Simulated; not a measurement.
Starting structure for the (100) surface of rutile TiO2 in its 1x1 cell (cut with top plane O, bottom plane O), outermost plane spacing 0.90 Å in the ideal cut.

```yaml
crystal:
  lattice:
    - [2.96382, 0.00000, 0.00000]
    - [0.00000, 4.64350, 0.00000]
    - [0.00000, 0.00000, 27.50000]
  atoms:
    - { symbol: O, position: [0.00000, 0.69487, 0.29824] }
    - { symbol: Ti, position: [0.50000, 0.50000, 0.33115] }
    - { symbol: O, position: [0.00000, 0.30513, 0.36405] }
    - { symbol: O, position: [0.50000, 0.80513, 0.38267] }
    - { symbol: Ti, position: [0.00000, 0.00000, 0.41557] }
    - { symbol: O, position: [0.50000, 0.19487, 0.44848] }
    - { symbol: O, position: [0.00000, 0.69487, 0.46710] }
    - { symbol: Ti, position: [0.50000, 0.50000, 0.50000] }
    - { symbol: O, position: [0.00000, 0.30513, 0.53290] }
    - { symbol: O, position: [0.50000, 0.80513, 0.55152] }
    - { symbol: Ti, position: [0.00000, 0.00000, 0.58443] }
    - { symbol: O, position: [0.50000, 0.19487, 0.61733] }
    - { symbol: O, position: [0.00000, 0.69487, 0.63595] }
    - { symbol: Ti, position: [0.50000, 0.50000, 0.66885] }
    - { symbol: O, position: [0.00000, 0.30513, 0.70176] }
```

Level of theory: PBE (plane waves to 420 eV, PAW).

Slab: 15 atoms, O10Ti5, 11.1 Å thick at the start; k 9x6x1, smearing 0.025 eV, dipole-corrected; all atoms relaxed; start symmetry kept, larger cells not searched; no spin, no spin-orbit, no U.

Question: Which atoms move most when this structure relaxes, how far, and what energy is gained?

Answer: the energy falls by 1.38 eV. Moves over a fifth of the largest (Å, atoms counted from 1):

```tsv
atom	Δx	Δy	Δz
O1	0.00	-0.33	-0.05
O15	0.00	0.33	0.05
O3	0.00	-0.19	-0.06
O13	0.00	0.19	0.06
Ti2	0.00	0.10	0.04
Ti14	0.00	-0.10	-0.04
O4	0.00	-0.08	0.00
O12	0.00	0.08	0.00
```

Path of the relaxation:

```tsv
step	E − E_final (eV)	largest force component (eV/Å)
1	1.385	3.769
2	0.544	2.249
3	0.200	0.807
4	0.060	0.597
5	0.002	0.113
6	0.000	0.034
8	0.000	0.006
```
